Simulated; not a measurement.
Consider LaNiO₃ in the cubic perovskite structure (space group Pm-3m, No. 221; non-magnetic; a cell from a computed database, its experimental status unchecked).

```yaml
crystal:
  lattice:
    - [3.78087, 0.00000, 0.00000]
    - [0.00000, 3.78087, 0.00000]
    - [0.00000, 0.00000, 3.78087]
  atoms:
    - { symbol: La, position: [0.50000, 0.50000, 0.50000] }
    - { symbol: Ni, position: [0.00000, 0.00000, 0.00000] }
    - { symbol: O, position: [0.50000, 0.00000, 0.00000] }
    - { symbol: O, position: [0.00000, 0.50000, 0.00000] }
    - { symbol: O, position: [0.00000, 0.00000, 0.50000] }
```

All numbers come from an electronic-structure code, PBEsol, PAW, cutoff 420 eV, no SOC.

Base values:

Lattice parameter a: 3.781 Å

It is then changed as follows: cell and atoms relaxed at a pressure of 10 GPa.

What happens to the lattice parameter a?

The lattice parameter a shrinks by 0.0545 Å, from 3.781 Å to 3.726 Å.

Load acts through the strain it causes; cell and atoms are relaxed under it. Whether these cells are dynamically stable was not tested. Competing high-pressure phases were not computed. Starting moments died away, wholly or in part, for the base; another magnetic solution may exist. No Hubbard U is applied and the magnetic state is the run's own (LaNiO3 not spin-polarised; LaNiO3 non-magnetic); small cells can't hold the antiferromagnetic order that many such compounds have, so gaps and moments can be off. All final runs are without spin polarisation. An odd electron count without spin: LaNiO3. Many cubic perovskites are stable only at high temperature; tilts and polar distortions were not tested.
